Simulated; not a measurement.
Base system: BeSe in the zinc blende structure (space group F-43m, No. 216).

```
CELL_PARAMETERS angstrom
      0.00000     2.58878     2.58878
      2.58878     0.00000     2.58878
      2.58878     2.58878     0.00000
ATOMIC_POSITIONS crystal
  Be 0.00000 0.00000 0.00000
  Se 0.25000 0.25000 0.25000
```

Cartesian axes are those of the cell as printed.

Level of theory: PBE/PAW, no spin-orbit coupling.

Strains are applied to the cell and any free atomic positions relax; under biaxial strain the out-of-plane vector relaxes too.

One change was made to it. Results:

```tsv
quantity	base	after
energy relative to the base (free energy F)	0 meV/atom	+0.4 meV/atom
shortest interatomic distance	2.242 Å	2.247 Å
```

Q: Name the change that was made.
A. biaxial strain −2.50 %, plane normal [001], relaxed out of plane
B. biaxial strain +0.50 %, plane normal [001], relaxed out of plane
C. biaxial strain +2.00 %, plane normal [001], relaxed out of plane
D. biaxial strain −1.00 %, plane normal [001], relaxed out of plane

A: B, biaxial strain +0.50 %, plane normal [001], relaxed out of plane. For comparison, the shortest interatomic distance in the other runs: biaxial strain −1.00 %, plane normal [001], relaxed out of plane gives 2.233 Å; biaxial strain −2.50 %, plane normal [001], relaxed out of plane gives 2.219 Å; biaxial strain +2.00 %, plane normal [001], relaxed out of plane gives 2.261 Å.

No phonon test of stability was made.
